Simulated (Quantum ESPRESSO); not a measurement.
# A short convergence ladder for KF (I4mm, 2 atoms in the cell)

```
KF
1.0
    0.00000     2.68838     2.68838
    2.68838     0.00000     2.68838
    2.68838     2.68838     0.00000
K F
1 1
Direct
  0.00930   0.00930   0.99070
  0.50000   0.50000   0.50000
```

Base method: PBE, GBRV 1.5 ultrasoft (PBE) pseudopotentials (plane waves; Quantum ESPRESSO).

Base settings: ecutwfc = 40 Ry; ecutrho = 200 Ry; occupations = smearing; smearing = fd; degauss = 0.0036749 Ry; potentials = {K: k_pbe_v1.4.uspp.F.UPF, F: f_pbe_v1.4.uspp.F.UPF}; K_POINTS = automatic 8 8 8 0 0 0; conv_thr = 1e-09 Ry; mixing_beta = 0.7.

**The width of Fermi-Dirac smearing**

The mesh stays at the base's, so the ladder's end is converged at best in this setting alone.

Only quantities that move along the ladder and can be compared are tabulated.

```csv
degauss,free energy less the last step's (meV/atom),pressure (GPa)
0.073499 Ry,-50.50,0.57
0.036749 Ry,-0.48,-0.42
0.0147 Ry,0.00,-0.44
0.0073499 Ry,0.00,-0.44
0.00147 Ry,0.00,-0.44
```

Widest degauss that holds the pressure within 0.5 GPa of the last step, with all finer ones: 0.036749 Ry; the step before is off by 1.0 GPa.

Widest degauss that holds the free energy within 2 meV/atom of the last step, with all finer ones: 0.036749 Ry; the step before is off by 50 meV/atom.

On the base run: the starting cell has typed, rounded lattice constants, without a prior relaxation at this level. Its lattice was rescaled by up to half a per cent. One atom was moved a little off its site on purpose.
